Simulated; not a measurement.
We consider NiAs-type NiAs, described by LDA (plane waves, PAW).

Numerical settings: plane-wave cutoff 520 eV, 18×18×12 k mesh (along the axes of the cell as run), Fermi–Dirac smearing 0.05 eV, no spin polarisation, scalar-relativistic PAW data made under PBE.

The cell is scaled about its equilibrium volume:

Shape and atoms are relaxed at each volume.

```json
[
 {"V (Å³/atom)": "12.953", "P (GPa)": "7.48", "c (Å)": "4.835", "a (Å)": "3.518"},
 {"V (Å³/atom)": "13.223", "P (GPa)": "3.52", "c (Å)": "4.866", "a (Å)": "3.543"},
 {"V (Å³/atom)": "13.493", "P (GPa)": "0.00", "c (Å)": "4.896", "a (Å)": "3.568"},
 {"V (Å³/atom)": "13.762", "P (GPa)": "-3.13", "c (Å)": "4.927", "a (Å)": "3.592"},
 {"V (Å³/atom)": "14.032", "P (GPa)": "-5.92", "c (Å)": "4.956", "a (Å)": "3.616"}
]
```
